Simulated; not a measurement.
The reference is a hypothetical orthorhombic form of GaN (space group Pnma, No. 62; a = 6.065 Å, b = 3.295 Å, c = 5.409 Å), not the stable wurtzite phase.

Modification: 0.540 electrons added to each cell, a density of 5.0×10^21 cm⁻³, with a uniform compensating background, the atoms relaxed at fixed cell, and a 300 K Fermi–Dirac width.

Level of theory: PBE (PAW; 420 eV plane waves; spin-orbit coupling left out).

Base, band edges from the VBM (valence, conduction): R -1.60, 5.05; S -1.36, 5.30; T -0.42, 5.00; Y -1.01, 4.67; U -0.54, 4.04; X -0.31, 3.73; Z -0.66, 4.22; Γ 0.00, 1.61 eV.

Problem. Give the band edges at the high-symmetry points of the new zone, measured from its valence-band maximum.

Solution. 
| point | valence edge (eV) | conduction edge (eV) |
|---|---|---|
| Γ | 0.00 | 1.44 |
| X | -0.32 | 3.61 |
| S | -1.39 | 5.04 |
| Y | -1.06 | 4.41 |
| Z | -0.67 | 4.06 |
| U | -0.55 | 3.78 |
| R | -1.65 | 4.89 |
| T | -0.44 | 4.88 |

In the doped crystal the valence and conduction bands are 1.44 eV apart, directly at Γ. The added electrons fill the bottom of the conduction band, with the Fermi level 2.17 eV above its minimum, so the doped crystal is a metal.

Charged cell with a jellium background: band edges are those of the host's band count, and energies are not comparable with the neutral cell. Gaps are read on the SCF mesh and a high-symmetry path. Relaxations keep the symmetry of their start, so a distortion to a lower symmetry or another phase is not found.
